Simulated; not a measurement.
Neutral impurities on the Si(h) site of 4H silicon carbide: relaxed bond lengths against the impurity's covalent radius (Cordero's table, which lists two radii for Mn; the low-spin one is taken here). Method: PBE, PAW (plane waves to 420 eV). Cell and caveats: 96-site cell; 2×2×2 shifted k-points; host gap 2.23 eV; no spin–orbit coupling; no Hubbard U; not converged in cell size.

| impurity | x: covalent radius (Å) | y: mean distance to the nearest shell of neighbours (Å) |
|---|---|---|
| Mn | 1.39 | 1.95 |
| Mo | 1.54 | 2.03 |
| Nb | 1.64 | 2.06 |
| Sc | 1.70 | 2.12 |
| Mg | 1.41 | ? |

**Question.** Fit a straight line to the 4 complete rows and predict the last.

**Answer.** Means: x = 1.567, y = 2.040; Sxx = 0.055, Sxy = 0.028. Slope 0.028 / 0.055 = 0.51, intercept 2.040 − 0.51 × 1.567 = 1.24 Å; the rows scatter by 0.02 Å about the line, and R² = 0.97. Prediction: 1.24 + 0.51 × 1.41 = 1.96 Å. The calculation gave 2.11 Å, 0.15 Å above the line, outside twice its scatter.
